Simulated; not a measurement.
**Response to strain in CdS**

Start from CdS in the wurtzite structure (space group P6_3mc, No. 186; a = 4.1235 Å, c = 6.7111 Å). Axes: x lies along a and z along c of the hexagonal cell.

Strains are applied to the cell and any free atomic positions relax; under biaxial strain the out-of-plane vector relaxes too; under stress the whole cell relaxes.

Calculations: PBEsol, no spin-orbit coupling.

Notes on the quantities. pressure: mean of the normal stresses, compression positive.

| case | shortest interatomic distance | pressure | band gap |
|---|---|---|---|
| base | 2.521 Å | 0.00 GPa | 1.09 eV |
| biaxial strain +0.79 %, plane normal [001], relaxed out of plane | 2.529 Å | -0.49 GPa | 1.10 eV |
| uniaxial strain ε_xx = −1.54 % | (withheld) | (withheld) | 1.08 eV |
| uniaxial strain ε_yy = −1.19 % | 2.510 Å | 0.74 GPa | 1.09 eV |
| uniaxial stress, 1 GPa tension along z | 2.524 Å | – | 1.04 eV |
| tensor shear ε_xy = −1.10 % | 2.519 Å | -0.01 GPa | 1.05 eV |

Task: What belongs in the blanks?

Result: 
- uniaxial strain ε_xx = −1.54 %, shortest interatomic distance: 2.507 Å
- uniaxial strain ε_xx = −1.54 %, pressure: 0.97 GPa

Stability under load was not tested beyond the relaxation.
